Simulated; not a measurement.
**Element substitutions in NaCl**

Base system: NaCl in the rock salt structure (space group Fm-3m, No. 225; a = 5.602 Å).

Each row replaces one element on all its sites; cell and atoms are relaxed.

Levels (PAW): PBEsol (420 eV, no spin-orbit coupling); HSE06 (420 eV, spin-orbit coupling left out).

Band gaps by level, all at the geometries relaxed with PBEsol:

| case | PBEsol | HSE06 |
|---|---|---|
| base | 5.01 eV | 6.57 eV |
| Cl → I | 3.60 eV | [?] |
| Na → Li | 6.35 eV | [?] |
| Na → Al | zero | [?] |

Task: What belongs in the blanks?

Result: 
- Cl → I, HSE06: 4.77 eV
- Na → Li, HSE06: 7.96 eV
- Na → Al, HSE06: 0.72 eV

Single points use the geometry relaxed with PBEsol. HSE06 gaps are upper bounds (no full band path). Spin-orbit coupling, missing from the scalar runs, can matter with I. Whether these cells are dynamically stable was not tested. As relaxed here, AlCl is a hypothetical phase, not in the database extracts checked. The final runs are not spin-polarised. Gaps under 0.05 eV, about the width of the smearing, are given as zero. The zero or small gap of AlCl can change with the level of theory.
